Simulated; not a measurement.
The parent structure is SiC (space group P6_3mc, No. 186; a = 3.0781 Å, c = 10.0762 Å).

One thing is altered: a negative pressure, −2 GPa.

Levels (PAW, earlier PAW set): PBEsol (420 eV, scalar-relativistic without spin-orbit coupling); r2SCAN (500 eV, no SOC).

The geometry is relaxed with PBEsol.

| Item | Value |
|---|---|
| PBEsol band gap | 2.12 eV |
| PBEsol smallest direct gap | 3.24 eV |
| PBEsol pressure | -1.99 GPa |

### Question
What does r2SCAN give at this geometry for the band gap, smallest direct gap and pressure?

### Answer
The band gap rises by 0.477 eV to 2.59 eV; the smallest direct gap grows by 0.53 eV to 3.77 eV; the pressure shrinks by 0.07 GPa (-1.99 GPa → -2.06 GPa).

Single points use the geometry relaxed with PBEsol. Their cutoffs differ, which shifts pressures a little. Load acts through the strain it causes; cell and atoms are relaxed under it. No phonon test of stability was made.
